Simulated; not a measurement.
Functionals compared on Cl on the 1x1 (0001) surface of Ti3Al (cut with top plane Al + 3 Ti), one in a 1x1 cell, started at the site 'bridge Ti-Ti (span 3.0 Å)', in the program (plane waves, PAW). The structure was relaxed with PBE; the other rows are single points on it, each with its references at the same level. Cutoff 420 eV (500 eV for r2SCAN).

Host crystal: Ti3Al, a metal or without a clear band gap (PBE).

Model: 17-atom slab, 7.1 Å thick at the start under the adsorbate (thin: gaps and levels are the slab's own), 6x6x1 mesh, Fermi-Dirac 0.1 eV, dipole correction, 8 atoms held, the rest relaxed; held to the start's symmetry, so lower structures may exist; no spin, no spin-orbit, no U, no dispersion correction. At the end it is bonded to 3 Ti. In PBE it is, or lies within 0.03 eV of, the lowest of the starts that converged. These notes are the PBE run's. Adsorption energies are against ½ Cl2(g). A negative adsorption energy means that the adsorbate is more stable on the surface than in its reference.

```csv
functional,adsorption energy (eV),work function of the top face (eV),change of the work function (eV),rough cost of the single point
PBE,-3.57,4.33,0.03,–
RPBE,___,___,___,about 80 core-seconds (a rough figure)
r2SCAN,-4.00,4.36,0.00,roughly 2.5 core-minutes
```

Question: Some entries are withheld; supply them.

Answer: 
- RPBE, adsorption energy (eV): -3.34
- RPBE, work function of the top face (eV): 4.22
- RPBE, change of the work function (eV): 0.04

The program is a code for electronic structure.
